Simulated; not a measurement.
A periodic model of amorphous C$_{12}$Sb$_{12}$Te$_{36}$:

```
CELL_PARAMETERS angstrom
     12.32486     0.74307     0.68864
      0.74307    11.63790     0.55954
      0.68864     0.55954    11.79662
ATOMIC_POSITIONS crystal
  C  0.34756 0.25555 0.30298
  C  0.55023 0.78209 0.11843
  C  0.18188 0.70838 0.70165
  C  0.59400 0.81180 0.20470
  C  0.21650 0.15130 0.19958
  C  0.28436 0.20200 0.24846
  C  0.62429 0.85534 0.29256
  C  0.07337 0.46626 0.73065
  C  0.23665 0.78595 0.74387
  C  0.89165 0.04184 0.50512
  C  0.14006 0.30862 0.98302
  C  0.37439 0.37337 0.52890
  Sb 0.40372 0.69638 0.16742
  Sb 0.27912 0.17447 0.92426
  Sb 0.51570 0.00865 0.34028
  Sb 0.02281 0.31913 0.85546
  Sb 0.64230 0.79299 0.94757
  Sb 0.72453 0.16964 0.03996
  Sb 0.06112 0.71595 0.00916
  Sb 0.89486 0.97747 0.33657
  Sb 0.05605 0.23813 0.15132
  Sb 0.74358 0.15721 0.55807
  Sb 0.98775 0.96238 0.64084
  Sb 0.63624 0.66746 0.65695
  Te 0.80148 0.47376 0.59894
  Te 0.33525 0.21755 0.48698
  Te 0.52372 0.01574 0.84731
  Te 0.99966 0.95874 0.93781
  Te 0.44110 0.68657 0.52065
  Te 0.70991 0.36932 0.83144
  Te 0.16967 0.12881 0.73966
  Te 0.03876 0.13156 0.43574
  Te 0.50760 0.09159 0.08819
  Te 0.26998 0.51865 0.46840
  Te 0.09621 0.75017 0.24545
  Te 0.78865 0.39523 0.35372
  Te 0.81772 0.79883 0.71344
  Te 0.20262 0.46861 0.00676
  Te 0.81778 0.64816 0.07662
  Te 0.45182 0.32639 0.85547
  Te 0.25423 0.98795 0.12399
  Te 0.60182 0.97519 0.61204
  Te 0.28188 0.76688 0.91372
  Te 0.10939 0.43396 0.25613
  Te 0.09725 0.73604 0.55260
  Te 0.82145 0.13732 0.78966
  Te 0.52991 0.53037 0.30601
  Te 0.50836 0.38320 0.61170
  Te 0.46711 0.34503 0.19228
  Te 0.54791 0.58772 0.88613
  Te 0.69937 0.15396 0.31005
  Te 0.22694 0.52755 0.75050
  Te 0.91968 0.59958 0.32614
  Te 0.32813 0.90278 0.63529
  Te 0.74143 0.78735 0.40670
  Te 0.07216 0.41518 0.55892
  Te 0.32096 0.84797 0.34491
  Te 0.81137 0.40339 0.10129
  Te 0.80793 0.92342 0.08168
  Te 0.93883 0.59282 0.81497
```

Level of theory: PBE-D3(BJ), scalar-relativistic without spin-orbit coupling, PAW (unnamed code default set, large-core Te) (plane waves to 420 eV). Neutral PBE cell, which sets pressure, energy and level spacing at the relaxed geometry: sampling: a 2×2×2 Γ-centred mesh; Fermi-Dirac width 0.05 eV; no spin polarisation.

A CHGNet melt-quench gave the starting glass, which DFT then relaxed. The hot cell started wider than the set density and was brought back towards it in steps. It is the lowest in DFT energy of 3 quenches. It is a model cell: composition and starting density were chosen by hand, and all elements were melted together. The geometry includes D3(BJ) dispersion. Its density started from a set value of 5.94 and ended at 6.14 g/cm³. The quench (nominally 120 K/ps over its main leg) was far faster than any real one, so the model tends to hold more defects than a real film. A cell of this size samples the disorder only roughly. Volume and shape were free in the relaxation.

**Question.** Give the pressure and the spacing of the highest filled and lowest empty levels.

**Answer.** 
The pressure on a 2×2×2 Γ-centred mesh is 0.17 GPa. The largest force and stress component on that mesh (the relaxation ran on one k-point at (1/4, 1/4, 1/4)) is 0.26 eV/Å and 0.2 GPa and the gap on a 2×2×2 Γ-centred mesh (PBE) comes out as within the smearing (under twice its width).

Volume and shape were relaxed on the one k-point, so the pressure is mostly what the change of mesh leaves, not a property of the glass. The levels at the Fermi energy are partly filled on the 2×2×2 mesh, while the one k-point alone shows a spacing of 0.29 eV. A closed spacing in one fast-quenched cell at PBE doesn't show the material to be a metal.

Cut-offs for bonds: C-C 1.60 Å, C-Sb 2.48 Å, C-Te 2.46 Å, Sb-Sb 3.34 Å, Sb-Te 3.34 Å, Te-Te 3.16 Å.

A PBE run on that one k-point, started with 1 μB on atoms that lack a bond or may hold spare charge, lost its moments; other starts weren't tried.
